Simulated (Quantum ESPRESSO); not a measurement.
# Several settings converged on Ni3Al (P4mm, 4 atoms in the cell)

```yaml
crystal:
  lattice:
    - [3.58785, 0.00000, 0.00000]
    - [0.00000, 3.58785, 0.00000]
    - [0.00000, 0.00000, 3.58785]
  atoms:
    - { symbol: Al, position: [0.00000, 0.00000, 0.01394] }
    - { symbol: Ni, position: [0.00000, 0.50000, 0.50000], spin: 0.5 }
    - { symbol: Ni, position: [0.50000, 0.00000, 0.50000], spin: 0.5 }
    - { symbol: Ni, position: [0.50000, 0.50000, 0.00000], spin: 0.5 }
```
(The spins are starting values, not results.)

Base method: PBE, PSlibrary ultrasoft (PBE) pseudopotentials (plane waves; Quantum ESPRESSO 7.5).

Base settings: ecutwfc = 50 Ry; ecutrho = 300 Ry; occupations = smearing; smearing = gaussian; degauss = 0.0073499 Ry; nspin = 2; potentials = {Al: Al.pbe-n-rrkjus_psl.1.0.0.UPF, Ni: Ni.pbe-n-rrkjus_psl.1.0.0.UPF}; K_POINTS = automatic 4 4 4 0 0 0; conv_thr = 1e-09 Ry; mixing_beta = 0.5.

The count of work is k-points × plane waves × bands × iterations; it is no time. Core times come from one kind of shared machine, to one figure; runs under 30 s give none.

**The k-point mesh at a smearing width of 0.02 eV**

In this ladder: degauss = 0.00147 Ry.

Only quantities that move along the ladder and can be compared are tabulated.

The magnetic state differs from the base run's: the net moment ends at 0.19 against 0.00 μB/atom. Both the smearing width and the mesh differ between these two runs, so the change can't be put down to the smearing alone.

| K_POINTS | free energy less the last step's (meV/atom) | pressure (GPa) | largest difference of a force vector from the last step's (eV/Å) | net moment (μB/atom) | count of work / last | core time / last (rough) |
|---|---|---|---|---|---|---|
| automatic 3 3 3 0 0 0 | 28.57 | -2.45 | 0.015 | 0.085 | 0.0094 | – |
| automatic 5 5 5 0 0 0 | 0.50 | -3.76 | 0.002 | 0.165 | 0.033 | – |
| automatic 7 7 7 0 0 0 | 0.04 | -3.62 | 0.002 | 0.195 | 0.068 | 0.09 |
| automatic 10 10 10 0 0 0 | 0.14 | -3.63 | 0.000 | 0.182 | 0.21 | 0.2 |
| automatic 15 15 15 0 0 0 | -0.25 | -3.60 | 0.000 | 0.190 | 0.49 | 0.5 |
| automatic 18 18 18 0 0 0 | 0.00 | -3.59 | 0.000 | 0.188 | 1.0 | 1 |

Coarsest K_POINTS that holds the net moment within 0.01 μB/atom of the last step, with all finer ones: automatic 7 7 7 0 0 0, at 0.068 of the last step's count of work and about 0.09 of the last step's time; the step before is off by 0.022 μB/atom.

Coarsest K_POINTS that holds the pressure within 0.1 GPa of the last step, with all finer ones: automatic 7 7 7 0 0 0, at 0.068 of the last step's count of work and about 0.09 of the last step's time; the step before is off by 0.17 GPa.

Coarsest K_POINTS that holds the forces within 0.01 eV/Å of the last step, with all finer ones: automatic 5 5 5 0 0 0, at 0.033 of the last step's count of work; the step before is off by 0.015 eV/Å.

**The mesh under tetrahedron occupations**

In this ladder: occupations = tetrahedra_opt; smearing = default; degauss = default.

Only quantities that move along the ladder and can be compared are tabulated.

| K_POINTS | free energy less the last step's (meV/atom) | pressure (GPa) | net moment (μB/atom) | count of work / last | core time / last (rough) |
|---|---|---|---|---|---|
| automatic 4 4 4 0 0 0 | 3.41 | -3.76 | 0.000 | 0.14 | 0.2 |
| automatic 6 6 6 0 0 0 | 6.54 | -3.55 | 0.158 | 0.12 | 0.1 |
| automatic 9 9 9 0 0 0 | 2.51 | -3.57 | 0.182 | 0.24 | 0.2 |
| automatic 14 14 14 0 0 0 | 0.44 | -3.55 | 0.188 | 0.77 | 0.7 |
| automatic 17 17 17 0 0 0 | 0.00 | -3.59 | 0.188 | 1.0 | 1 |

Coarsest K_POINTS that holds the net moment within 0.01 μB/atom of the last step, with all finer ones: automatic 9 9 9 0 0 0, at 0.24 of the last step's count of work and about 0.2 of the last step's time; the step before is off by 0.030 μB/atom.

Coarsest K_POINTS that holds the free energy within 5 meV/atom of the last step, with all finer ones: automatic 9 9 9 0 0 0, at 0.24 of the last step's count of work and about 0.2 of the last step's time; the step before is off by 6.5 meV/atom.

Coarsest K_POINTS that holds the pressure within 0.1 GPa of the last step, with all finer ones: automatic 6 6 6 0 0 0, at 0.12 of the last step's count of work and about 0.1 of the last step's time; the step before is off by 0.16 GPa.

On the base run: the starting cell has typed, rounded lattice constants, without a prior relaxation at this level. Its lattice was rescaled by up to half a per cent. One atom was moved a little off its site on purpose. The starting moments vanished: the run ended non-magnetic, which need not be the lowest state. In the base run, with a pressure of about -4 GPa the cell is away from its equilibrium volume at this level. Without a gap this mesh is coarse (it stands for a supercell whose shortest vector is 14 Å).
